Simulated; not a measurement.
Slabs of growing thickness of the unreconstructed (100) surface of bcc W, cut through 6 bonds a cell (4 between nearest and 2 between second neighbours): one cell (area 10.140 Å²), one k-mesh (12x12x1), Fermi-Dirac smearing 0.1 eV, no spin, all atoms relaxed, both faces alike. ε = E − N × (-10384.36 eV), an offset taken to keep the numbers short.

Method: PBE (plane waves to 420 eV, PAW).

```csv
atoms N,ε (eV),work function (eV)
5,2.830,4.14
6,2.282,4.12
7,1.820,4.10
8,1.381,4.10
9,0.905,4.11
11,?,4.10
```

Fit ε = 2Aγ + N δ to the rows given, find the surface energy γ and predict ε for the thickest slab.

Least squares gives δ = -0.4751 eV an atom and an intercept of 5.169 eV, so γ = 5.169/(2 × 10.140) eV/Å² × 16.02 = 4.08 J/m². For N = 11: 5.169 + 11 × (-0.4751) = -0.057 eV; the run gave -0.028 eV, 0.029 eV from the prediction. Against a separate bulk run in a cell laid along the same planes the thickest slab gives γ = 4.01 J/m².

Left out: N = 4 (under 5 Å).
